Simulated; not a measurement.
Consider interstitial Cu in MoN (P-6m2), neutral cell. Method: PBE, PAW (plane waves to 420 eV).

Cell of 54 host sites held at the relaxed PBE lattice; a 2×2×2 k-point mesh shifted by half a step along c; Fermi-Dirac width 0.10 eV, spin-restricted; finite-size errors left in. Static, classical nuclei. The host's phase is taken as given; its stability against other phases was not computed. Sites that were not tried may lie lower.

Barriers: single points on a 4×4×4 k-point mesh shifted by half a step along c at the bands' geometries (they differ from the bands' own by up to 0.18 eV, and are uncertain by about as much).

Relaxed starting cell (atoms counted from 1):

```yaml
crystal:
  lattice:
    - [8.61913, 0.00000, 0.00000]
    - [-4.30956, 7.46438, 0.00000]
    - [0.00000, 0.00000, 8.54802]
  atoms:
    - { symbol: Mo, position: [0.00718, 0.99209, 0.00789] }
    - { symbol: Mo, position: [0.00566, 0.99359, 0.32286] }
    - { symbol: Mo, position: [0.01672, 0.98254, 0.66775] }
    - { symbol: Mo, position: [0.00719, 0.34812, 0.00788] }
    - { symbol: Mo, position: [0.00565, 0.34506, 0.32285] }
    - { symbol: Mo, position: [0.01672, 0.36720, 0.66774] }
    - { symbol: Mo, position: [0.00012, 0.66656, 0.00113] }
    - { symbol: Mo, position: [0.99934, 0.66618, 0.33429] }
    - { symbol: Mo, position: [0.99269, 0.66285, 0.66793] }
    - { symbol: Mo, position: [0.33271, 0.99917, 0.00114] }
    - { symbol: Mo, position: [0.33309, 0.99994, 0.33429] }
    - { symbol: Mo, position: [0.33644, 0.00663, 0.66793] }
    - { symbol: Mo, position: [0.33478, 0.33389, 0.00041] }
    - { symbol: Mo, position: [0.33574, 0.33437, 0.33276] }
    - { symbol: Mo, position: [0.33475, 0.33388, 0.66567] }
    - { symbol: Mo, position: [0.33270, 0.66656, 0.00112] }
    - { symbol: Mo, position: [0.33308, 0.66617, 0.33428] }
    - { symbol: Mo, position: [0.33642, 0.66282, 0.66792] }
    - { symbol: Mo, position: [0.65117, 0.99209, 0.00789] }
    - { symbol: Mo, position: [0.65418, 0.99359, 0.32287] }
    - { symbol: Mo, position: [0.63207, 0.98253, 0.66776] }
    - { symbol: Mo, position: [0.66538, 0.33390, 0.00041] }
    - { symbol: Mo, position: [0.66489, 0.33438, 0.33275] }
    - { symbol: Mo, position: [0.66538, 0.33389, 0.66566] }
    - { symbol: Mo, position: [0.66538, 0.66450, 0.00043] }
    - { symbol: Mo, position: [0.66489, 0.66354, 0.33278] }
    - { symbol: Mo, position: [0.66539, 0.66451, 0.66570] }
    - { symbol: N, position: [0.22886, 0.11493, 0.16761] }
    - { symbol: N, position: [0.22556, 0.11552, 0.49727] }
    - { symbol: N, position: [0.22437, 0.10881, 0.83942] }
    - { symbol: N, position: [0.22887, 0.44695, 0.16761] }
    - { symbol: N, position: [0.22556, 0.44304, 0.49727] }
    - { symbol: N, position: [0.22438, 0.44857, 0.83941] }
    - { symbol: N, position: [0.22185, 0.77744, 0.16720] }
    - { symbol: N, position: [0.22184, 0.77744, 0.49417] }
    - { symbol: N, position: [0.22185, 0.77743, 0.83554] }
    - { symbol: N, position: [0.55233, 0.11493, 0.16761] }
    - { symbol: N, position: [0.55621, 0.11552, 0.49728] }
    - { symbol: N, position: [0.55069, 0.10881, 0.83943] }
    - { symbol: N, position: [0.55518, 0.44411, 0.16379] }
    - { symbol: N, position: [0.55517, 0.44409, 0.49750] }
    - { symbol: N, position: [0.55518, 0.44410, 0.83229] }
    - { symbol: N, position: [0.55232, 0.77041, 0.16761] }
    - { symbol: N, position: [0.55619, 0.77369, 0.49729] }
    - { symbol: N, position: [0.55067, 0.77488, 0.83942] }
    - { symbol: N, position: [0.88852, 0.11078, 0.15100] }
    - { symbol: N, position: [0.88850, 0.11075, 0.43131] }
    - { symbol: N, position: [0.88850, 0.11076, 0.58582] }
    - { symbol: N, position: [0.88434, 0.44695, 0.16761] }
    - { symbol: N, position: [0.88373, 0.44305, 0.49729] }
    - { symbol: N, position: [0.89046, 0.44858, 0.83941] }
    - { symbol: N, position: [0.88434, 0.77041, 0.16761] }
    - { symbol: N, position: [0.88374, 0.77368, 0.49729] }
    - { symbol: N, position: [0.89047, 0.77488, 0.83941] }
    - { symbol: Cu, position: [0.88850, 0.11077, 0.83130] }
```

End state 1 differs by these moves (Å; atoms that move under 0.08 Å are left out):

```csv
atom,element,Δx,Δy,Δz
2,Mo,-0.05,0.04,0.07
3,Mo,-0.18,0.40,-0.16
4,Mo,0.00,-0.26,-0.22
5,Mo,0.01,-0.10,-0.02
6,Mo,0.00,0.01,-0.20
7,Mo,0.05,-0.11,0.11
9,Mo,-0.04,0.15,0.09
13,Mo,-0.02,-0.08,0.00
15,Mo,0.04,0.07,0.03
16,Mo,-0.05,-0.11,0.11
18,Mo,0.04,0.16,0.10
20,Mo,0.05,0.04,0.07
21,Mo,0.18,0.40,-0.16
24,Mo,-0.05,0.07,0.03
25,Mo,0.00,-0.11,0.07
27,Mo,-0.01,-0.14,-0.21
29,N,0.05,0.01,-0.07
31,N,-0.04,-0.10,-0.02
36,N,0.00,0.10,-0.09
38,N,-0.05,0.01,-0.07
41,N,0.00,-0.03,-0.21
43,N,-0.02,0.01,0.11
44,N,-0.03,0.09,0.06
45,N,-0.13,-0.14,0.27
47,N,0.00,0.02,0.37
48,N,0.00,0.36,1.66
49,N,0.05,-0.09,0.00
52,N,0.02,0.01,0.11
53,N,0.02,0.08,0.06
54,N,0.13,-0.14,0.26
55,Cu,0.00,-1.66,-0.10
```

Predict the forward and backward barriers to end state 1 from PBE, PAW.

forward 3.01 eV, backward 1.93 eV; at the saddle point atom 48 has neighbours Cu at 1.79; Mo at 1.85, Mo at 1.92, Mo at 2.01; N at 2.17 Å. The saddle point's order was not checked.
